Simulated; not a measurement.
NiAs-type NiAs was calculated with BLYP (PAW).

Run with plane-wave cutoff 520 eV, 18×18×12 k mesh (along the axes of the cell as run), Fermi–Dirac smearing 0.05 eV, no spin polarisation, scalar-relativistic PAW data made under PBE.

Energies at three volumes about the minimum:

```tsv
V (Å³/atom)	E − E_lowest (meV/atom)
15.219	2.21
15.529	0.00
15.840	2.02
```

Q: Fit a parabola by hand: where is the minimum, and what is the bulk modulus?

A: Slopes: (0.00 − 2.21)/(15.529 − 15.219) = -7.129 and (2.02 − 0.00)/(15.840 − 15.529) = 6.495 meV/Å³. Curvature E″ = 2 × (6.495 − (-7.129))/(15.840 − 15.219) = 43.878 meV/Å⁶. From the middle of the first interval, the slope vanishes at V0 = 15.3740 − (-7.129)/43.878 = 15.536 Å³/atom. B = V0 E″ = 15.536 × 43.878 meV/Å³ × 0.1602 GPa per meV/Å³ = 109 GPa. The full Birch–Murnaghan fit to all volumes gives V0 = 15.530 Å³/atom and B0 = 109 GPa.

Shape and atoms are relaxed at each volume.

Note: the bulk modulus comes from volumes at which shape and atoms were relaxed.
